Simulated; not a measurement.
GaP, response to strain

Start from GaP in the zinc blende structure (space group F-43m, No. 216).

```yaml
crystal:
  lattice:
    - [0.00000, 2.71928, 2.71928]
    - [2.71928, 0.00000, 2.71928]
    - [2.71928, 2.71928, 0.00000]
  atoms:
    - { symbol: Ga, position: [0.00000, 0.00000, 0.00000] }
    - { symbol: P, position: [0.25000, 0.25000, 0.25000] }
```

Cartesian axes are those of the cell as printed.

Strains are applied to the cell and any free atomic positions relax; under biaxial strain the out-of-plane vector relaxes too.

Computed with PBEsol, scalar-relativistic without spin-orbit coupling.

Candidates:
(a) biaxial strain +1.25 %, plane normal [111], relaxed out of plane
(b) biaxial strain −1.67 %, plane normal [111], relaxed out of plane
(c) biaxial strain +0.42 %, plane normal [111], relaxed out of plane

Notes on the quantities. energy relative to the base: free energy F.

Task: Order them by energy relative to the base, highest first.

Result: (b) biaxial strain −1.67 %, plane normal [111], relaxed out of plane (+7.1 meV/atom), (a) biaxial strain +1.25 %, plane normal [111], relaxed out of plane (+3.8 meV/atom), (c) biaxial strain +0.42 %, plane normal [111], relaxed out of plane (+0.4 meV/atom)

Whether these cells are dynamically stable was not tested.
